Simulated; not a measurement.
Consider the strain energy of Ge, cell A over cell B. The value is E(A) − E(B), in meV per atom.

A: Ge (diamond, Fd-3m), 2 atoms in the cell, k-point mesh 12×12×12 on the run's own vectors.
```
Ge
1.0
    2.03717     2.03717    -2.88040
   -2.03717     2.03717     2.88040
    2.03717    -2.03717     2.88040
Ge
2
Direct
  0.00000   0.50000   0.50000
  0.50000   0.25000   0.75000
```

B: Ge (diamond, Fd-3m), 2 atoms in the cell, strained: lattice held at the given values, k-point mesh 9×9×9 on the run's own vectors.
```yaml
crystal:
  lattice:
    - [4.01272, 0.00000, 0.00000]
    - [2.00636, 3.47512, 0.00000]
    - [2.00636, 1.15837, 3.27638]
  atoms:
    - { symbol: Ge, position: [0.50000, 0.50000, 0.50000] }
    - { symbol: Ge, position: [0.75000, 0.75000, 0.75000] }
```

All numbers come from an electronic-structure code, plane waves with PAW, its PAW set soft_1, cutoff 420 eV, 500 eV for r2SCAN. The structures are at rest with PBE, within the held lattices; other levels are single points on them. HSE06 runs on coarser k-point meshes, mended by the PBE difference between the two meshes. Neutral cells; Fermi-Dirac smearing of at most 0.05 eV in the solids, energies taken to zero width. The lattices are those relaxed with PBE or held as stated, so at other levels the solids can be strained, which adds to the spread. A dispersion term (D3(BJ), or D4 for r2SCAN) was computed beside these levels and is taken off wherever the name lacks it. Space groups of crystals are read within 0.01 Å. Static lattices, no vibrational contributions.

Problem. Give the value at the level PBE.

Solution. -12 meV/atom for A less B, so Ge (diamond, Fd-3m) (A) lies lower.

Problem. How does the value move with the functional?

Solution. 
```csv
Functional,value (meV/atom),less PBE
r2SCAN,8,20
HSE06,11,23
```

The levels shown span 23 meV/atom, from PBE (-12) to HSE06 (11). They disagree on the sign.
